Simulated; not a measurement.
Input for (BaZrO3)4/(LaScO3)4 cubic perovskite (001) superlattice on BaZrO3 (LaScO3 held in this type, which need not be the stable form; untilted, as the cell's symmetry holds it, where a distortion can lie lower; ending in P4mm with a mean c/a of 0.99, so no longer cubic):

Input:
```yaml
crystal:
  lattice:
    - [4.227248262, 0.0, 0.0]
    - [0.0, 4.227248262, 0.0]
    - [0.0, 0.0, 32.668174573]
  atoms:
    - { symbol: Ba, position: [0.0, 0.0, 0.0] }
    - { symbol: O, position: [0.5, 0.5, 0.0] }
    - { symbol: Zr, position: [0.5, 0.5, 0.0646998] }
    - { symbol: O, position: [0.5, 0.0, 0.0646998] }
    - { symbol: O, position: [0.0, 0.5, 0.0646998] }
    - { symbol: Ba, position: [0.0, 0.0, 0.1293996] }
    - { symbol: O, position: [0.5, 0.5, 0.1293996] }
    - { symbol: Zr, position: [0.5, 0.5, 0.1940994] }
    - { symbol: O, position: [0.5, 0.0, 0.1940994] }
    - { symbol: O, position: [0.0, 0.5, 0.1940994] }
    - { symbol: Ba, position: [0.0, 0.0, 0.2587992] }
    - { symbol: O, position: [0.5, 0.5, 0.2587992] }
    - { symbol: Zr, position: [0.5, 0.5, 0.323499] }
    - { symbol: O, position: [0.5, 0.0, 0.323499] }
    - { symbol: O, position: [0.0, 0.5, 0.323499] }
    - { symbol: Ba, position: [0.0, 0.0, 0.3881988] }
    - { symbol: O, position: [0.5, 0.5, 0.3881988] }
    - { symbol: Zr, position: [0.5, 0.5, 0.4528986] }
    - { symbol: O, position: [0.5, 0.0, 0.4528986] }
    - { symbol: O, position: [0.0, 0.5, 0.4528986] }
    - { symbol: La, position: [0.0, 0.0, 0.5153986] }
    - { symbol: O, position: [0.5, 0.5, 0.5153986] }
    - { symbol: Sc, position: [0.5, 0.5, 0.5756988] }
    - { symbol: O, position: [0.5, 0.0, 0.5756988] }
    - { symbol: O, position: [0.0, 0.5, 0.5756988] }
    - { symbol: La, position: [0.0, 0.0, 0.635999] }
    - { symbol: O, position: [0.5, 0.5, 0.635999] }
    - { symbol: Sc, position: [0.5, 0.5, 0.6962992] }
    - { symbol: O, position: [0.5, 0.0, 0.6962992] }
    - { symbol: O, position: [0.0, 0.5, 0.6962992] }
    - { symbol: La, position: [0.0, 0.0, 0.7565994] }
    - { symbol: O, position: [0.5, 0.5, 0.7565994] }
    - { symbol: Sc, position: [0.5, 0.5, 0.8168996] }
    - { symbol: O, position: [0.5, 0.0, 0.8168996] }
    - { symbol: O, position: [0.0, 0.5, 0.8168996] }
    - { symbol: La, position: [0.0, 0.0, 0.8771998] }
    - { symbol: O, position: [0.5, 0.5, 0.8771998] }
    - { symbol: Sc, position: [0.5, 0.5, 0.9375] }
    - { symbol: O, position: [0.5, 0.0, 0.9375] }
    - { symbol: O, position: [0.0, 0.5, 0.9375] }
basis:
  ecutwfc: 420
  ecutrho_ratio: 4
  xc_grid: 2
kpoints:
  mp_grid: { grid: [9, 9, 1] }
hamiltonian:
  xc: pbe
  dispersion: none
  pseudopotentials: { kind: paw }
scf:
  n_extra_bands: 42
  occupations: { method: fermi_dirac, width: 0.05 }
output:
  forces: true
  stress: true
  eigenstates:
    kpoints:
      - [0, 0, 0]
      - [0, 0, 0.5]
      - [0.5, 0.5, 0]
      - [0.5, 0, 0]
      - [0, 0.5, 0]
    e_range: [-4.0, 6.0]
    localisation: true
relax:
  f_tol: 0.02
  max_steps: 60
  cell: { fix: [a, b, angles], stress_tol: 0.08 }
```

All values below come from PBE (plane waves to 420 eV, PAW). No spin–orbit coupling. Its k-point mesh 9×9×1, Fermi–Dirac width 0.05 eV.

What does the end of the output print (band table and long remarks left out, numbers rounded to eight decimals)?


```
SCF converged after 5 iterations
Free energy (F): -87768.724026 eV
Harris-Foulkes:  -87768.724026 eV  (|F-HF|=1.46e-10)
Internal energy: -87768.724026 eV  (E = F + TS)
E sigma→0 (E₀):  -87768.724026 eV
Fermi energy:    10.829422 eV
--- Per-component energies (eV) ---
  E_band       = -1087.021182
  E_kinetic    = 8029.330823
  E_local      = -16892.519329  (includes V_loc(G=0)·N_el)
  E_nonlocal   = 2376.219951
  E_hartree    = 6063.390942
  E_xc         = -4090.199621
  E_vxc        = -4705.792060  (∫ρ·V_xc dr)
  E_paw        = -61986.971132  (= ΣΔE_a)
  E_vpaw       = -2021.101113  (= ΣTr[D̂ρ^β])
  E_aug_tail   = 0.058516  (compensation charges beyond the density's cutoff)
  E_ewald      = -21268.034176
  E_smearing   = 0.000000  (= −TS)
  E_closure    = 0.000000  (closes the sum)
  Σ components = -87768.724026   (vs F -87768.724026, Δ=0.00e0)
--- Forces (eV/Å), atoms counted from 1 ---
  atom   1  Ba    0.00000000    0.00000000     0.00223382
  atom   2  O      0.00000000     0.00000000    -0.00063688
  atom   3  Zr     0.00000000    0.00000000    -0.00001563
  atom   4  O      0.00000000    0.00000000     0.00186555
  atom   5  O     0.00000000     0.00000000     0.00186555
  atom   6  Ba     0.00000000     0.00000000    -0.00126426
  atom   7  O      0.00000000    0.00000000    -0.00173971
  atom   8  Zr    0.00000000     0.00000000     0.00114798
  atom   9  O      0.00000000    0.00000000     0.00138610
  atom  10  O     0.00000000    0.00000000     0.00138610
  atom  11  Ba     0.00000000    0.00000000    -0.00042257
  atom  12  O      0.00000000    0.00000000    -0.00336736
  atom  13  Zr    0.00000000    0.00000000     0.00289960
  atom  14  O      0.00000000     0.00000000    -0.00066110
  atom  15  O     0.00000000     0.00000000    -0.00066110
  atom  16  Ba    0.00000000     0.00000000     0.00147491
  atom  17  O      0.00000000     0.00000000    -0.00291720
  atom  18  Zr    0.00000000     0.00000000     0.00365253
  atom  19  O      0.00000000     0.00000000    -0.00140760
  atom  20  O     0.00000000     0.00000000    -0.00140760
  atom  21  La     0.00000000    0.00000000    -0.00145375
  atom  22  O     0.00000000    0.00000000     0.00027594
  atom  23  Sc    0.00000000    0.00000000     0.00022020
  atom  24  O      0.00000000    0.00000000    -0.00106287
  atom  25  O     0.00000000    0.00000000    -0.00106287
  atom  26  La    0.00000000    0.00000000     0.00411943
  atom  27  O      0.00000000    0.00000000    -0.00054692
  atom  28  Sc     0.00000000     0.00000000    -0.00269064
  atom  29  O      0.00000000    0.00000000    -0.00098447
  atom  30  O     0.00000000    0.00000000    -0.00098447
  atom  31  La     0.00000000     0.00000000    -0.00097269
  atom  32  O     0.00000000    0.00000000     0.00431794
  atom  33  Sc     0.00000000     0.00000000    -0.00127510
  atom  34  O      0.00000000     0.00000000    -0.00131081
  atom  35  O     0.00000000     0.00000000    -0.00131081
  atom  36  La     0.00000000    0.00000000    -0.00025925
  atom  37  O     0.00000000     0.00000000     0.00453700
  atom  38  Sc     0.00000000    0.00000000    -0.00100650
  atom  39  O      0.00000000    0.00000000    -0.00099059
  atom  40  O     0.00000000    0.00000000    -0.00099059
  max |Σ_I F_I| component: 2.07e-5 eV/Å
--- Stress (GPa, compression-positive) ---
       -5.075221       0.000000       0.000000
        0.000000      -5.075221      0.000000
        0.000000      0.000000      -0.002340
  P = ⅓ Tr σ = -3.3843 GPa (-33.843 kbar)
--- Relaxed structure (17 steps of the walk, 15 accepted, 3 SCFs on fresh bases) ---
  F+E_penalty+E_count = -87768.72402608 eV   max|allowed force component| = 4.538e-3 eV/Å   (the final SCF, on the basis selected at the relaxed cell)
  cell:  # Å, volume = 599.2032 Å³
    - [4.22724826, 0.0, 0.0]
    - [0.0, 4.22724826, 0.0]
    - [0.0, 0.0, 33.53193577]
  atoms:
    - { symbol: Ba, position: [0.0, 0.0, 0.01033980] }
    - { symbol: O, position: [0.5, 0.5, 0.00466126] }
    - { symbol: Zr, position: [0.5, 0.5, 0.06955240] }
    - { symbol: O, position: [0.5, 0.0, 0.06693248] }
    - { symbol: O, position: [0.0, 0.5, 0.06693248] }
    - { symbol: Ba, position: [0.0, 0.0, 0.13507305] }
    - { symbol: O, position: [0.5, 0.5, 0.13101838] }
    - { symbol: Zr, position: [0.5, 0.5, 0.19648882] }
    - { symbol: O, position: [0.5, 0.0, 0.19343782] }
    - { symbol: O, position: [0.0, 0.5, 0.19343782] }
    - { symbol: Ba, position: [0.0, 0.0, 0.26132188] }
    - { symbol: O, position: [0.5, 0.5, 0.25758657] }
    - { symbol: Zr, position: [0.5, 0.5, 0.32308742] }
    - { symbol: O, position: [0.5, 0.0, 0.32003226] }
    - { symbol: O, position: [0.0, 0.5, 0.32003226] }
    - { symbol: Ba, position: [0.0, 0.0, 0.38825745] }
    - { symbol: O, position: [0.5, 0.5, 0.38411093] }
    - { symbol: Zr, position: [0.5, 0.5, 0.44979128] }
    - { symbol: O, position: [0.5, 0.0, 0.44765029] }
    - { symbol: O, position: [0.0, 0.5, 0.44765029] }
    - { symbol: La, position: [0.0, 0.0, 0.52128651] }
    - { symbol: O, position: [0.5, 0.5, 0.50920124] }
    - { symbol: Sc, position: [0.5, 0.5, 0.57268857] }
    - { symbol: O, position: [0.5, 0.0, 0.56389855] }
    - { symbol: O, position: [0.0, 0.5, 0.56389855] }
    - { symbol: La, position: [0.0, 0.0, 0.64680665] }
    - { symbol: O, position: [0.5, 0.5, 0.63223519] }
    - { symbol: Sc, position: [0.5, 0.5, 0.69602050] }
    - { symbol: O, position: [0.5, 0.0, 0.68828355] }
    - { symbol: O, position: [0.0, 0.5, 0.68828355] }
    - { symbol: La, position: [0.0, 0.0, 0.77070085] }
    - { symbol: O, position: [0.5, 0.5, 0.75584366] }
    - { symbol: Sc, position: [0.5, 0.5, 0.81976217] }
    - { symbol: O, position: [0.5, 0.0, 0.81210907] }
    - { symbol: O, position: [0.0, 0.5, 0.81210907] }
    - { symbol: La, position: [0.0, 0.0, 0.89383250] }
    - { symbol: O, position: [0.5, 0.5, 0.87952038] }
    - { symbol: Sc, position: [0.5, 0.5, 0.94355005] }
    - { symbol: O, position: [0.5, 0.0, 0.93527323] }
    - { symbol: O, position: [0.0, 0.5, 0.93527323] }
```

Cost: roughly 90 core-minutes.
